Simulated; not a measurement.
Cell and atoms of molten La$_{12}$Al$_{12}$O$_{36}$: The frame is taken from the liquid, at a set temperature of 2800 K (mean kinetic temperature of the stretch 2785 K), run with the CHGNet potential and a short-range wall. O atoms were pushed apart under 1.9 Å during the dynamics, to hinder bonds among them. The volume is set by the preparation, not predicted. It is a model cell: composition and starting density were chosen by hand, and all elements were melted together. The stretch lasted under a few ps.

```xyz
60
Lattice="9.2086 0.0000 0.0000 0.0000 9.2086 0.0000 0.0000 0.0000 9.2086" Properties=species:S:1:pos:R:3 pbc="T T T"
La     4.2735     0.2067     1.9525
La     5.6006     6.4956     7.1990
La     0.0908     8.8909     0.2479
La     6.2154     6.4791     2.9160
La     7.1264     2.8148     6.3962
La     3.2719     0.1442     7.5057
La     3.1903     6.5132     0.6047
La     4.9418     3.3673     0.1006
La     9.0496     5.1416     4.7838
La     0.7517     3.2928     1.1324
La     1.8191     8.2651     3.7066
La     8.7250     8.1821     6.4374
Al     7.5893     5.0050     0.4343
Al     0.0121     2.0225     4.5620
Al     6.2229     0.4471     7.9863
Al     1.5288     2.6526     7.3765
Al     3.6682     2.9259     5.5786
Al     3.3123     5.7263     5.5292
Al     6.9448     0.8713     2.3113
Al     5.7180     3.3205     3.4829
Al     0.0384     6.3247     1.9522
Al     2.9378     4.0649     3.0450
Al     0.7889     5.6390     7.5030
Al     4.7876     8.5419     4.7685
O      4.6410     4.7814     6.3155
O      1.0565     0.6200     4.9108
O      6.3268     0.5997     0.6404
O      2.2734     4.1656     7.7454
O      3.3802     2.8826     1.5251
O      1.4067     7.4448     7.7229
O      5.4877     8.9336     6.6112
O      4.5028     4.6436     3.1979
O      3.7111     0.5478     4.2042
O      8.2608     5.2645     6.9875
O      1.4662     5.8208     2.8089
O      2.7369     4.1337     4.9558
O      1.9337     8.5153     1.6110
O      8.3753     7.6394     2.2958
O      0.8344     3.1552     3.4026
O      5.3773     5.4989     9.1077
O      7.0463     3.5321     8.9823
O      8.0455     4.9414     2.1042
O      5.2268     1.8626     7.8008
O      2.6567     1.9132     6.3638
O      7.2113     4.1751     3.8479
O      6.0548     8.6135     3.3687
O      0.4532     2.9551     5.9239
O      1.1858     1.6108     8.6429
O      5.6664     1.9875     2.1770
O      4.4355     8.3027     9.0399
O      7.0922     7.1994     8.8735
O      0.3612     5.5376     0.1310
O      7.6822     1.3340     4.6515
O      4.0335     7.2258     5.5289
O      1.6010     6.2016     5.8093
O      3.8586     7.2461     2.5004
O      5.1801     2.3228     4.8835
O      8.7689     1.4253     2.0532
O      7.8768     0.7626     7.6538
O      7.4696     7.0115     4.9417
```

Level of theory: PBE, scalar-relativistic without spin-orbit coupling (plane waves to 420 eV, PAW). Sampling: the zone centre alone; Fermi-Dirac width 0.1 eV; no spin polarisation.

### Question
What static pressure (without the ions' kinetic part) does the frame have on this sampling and cutoff?

### Answer
13.01 GPa

### Question
Predict the force on each atom.

### Answer

```tsv
atom	Fx	Fy	Fz
La1	-1.21	2.39	-2.02
La2	4.46	1.50	0.88
La3	-2.55	0.92	2.16
La4	1.13	-0.87	0.14
La5	-1.08	-0.10	0.19
La6	-0.91	-0.85	-1.21
La7	-0.69	-0.36	-0.09
La8	-1.27	-1.00	-0.04
La9	-0.20	-1.45	-2.16
La10	-0.77	-2.58	1.54
La11	-0.65	-0.52	1.65
La12	-1.59	1.29	-2.40
Al13	-0.79	3.00	-3.71
Al14	3.05	-1.94	-3.12
Al15	0.27	-0.70	4.49
Al16	-1.52	1.87	-2.89
Al17	4.61	0.00	0.30
Al18	-1.91	-3.61	0.42
Al19	4.42	-0.43	0.31
Al20	0.35	-1.84	0.67
Al21	1.11	-3.51	-2.03
Al22	-3.22	-1.62	1.05
Al23	1.48	-0.33	1.27
Al24	3.31	3.41	0.70
O25	-0.61	-1.73	-0.10
O26	-1.29	-1.45	0.88
O27	1.16	-2.08	-1.13
O28	-1.76	2.29	1.49
O29	-4.32	1.35	3.02
O30	-0.08	0.77	2.16
O31	-0.41	-1.57	-2.68
O32	2.26	0.64	-0.69
O33	-1.13	-1.80	-0.04
O34	1.57	0.28	0.31
O35	1.36	-1.13	-0.55
O36	-1.56	1.58	-4.13
O37	-0.48	0.30	-2.89
O38	-0.20	2.30	0.23
O39	1.40	1.00	-1.02
O40	-1.35	0.57	2.82
O41	3.49	-0.17	-0.24
O42	1.25	1.89	-2.69
O43	-0.96	-0.20	-1.71
O44	0.71	-1.55	1.21
O45	-2.53	-1.30	3.13
O46	-0.74	1.77	0.32
O47	-1.96	1.42	2.84
O48	0.38	-0.83	0.94
O49	0.09	5.11	3.54
O50	-1.14	-1.13	-0.48
O51	2.40	-0.29	-0.47
O52	-0.34	0.49	0.98
O53	-1.30	0.29	0.28
O54	-0.65	0.96	-1.20
O55	-0.20	0.00	-0.28
O56	1.40	-1.18	1.04
O57	-0.10	2.27	0.46
O58	-1.37	-1.15	-1.13
O59	1.10	-0.08	-1.07
O60	0.08	-0.36	0.75
```
(forces in eV/Å)
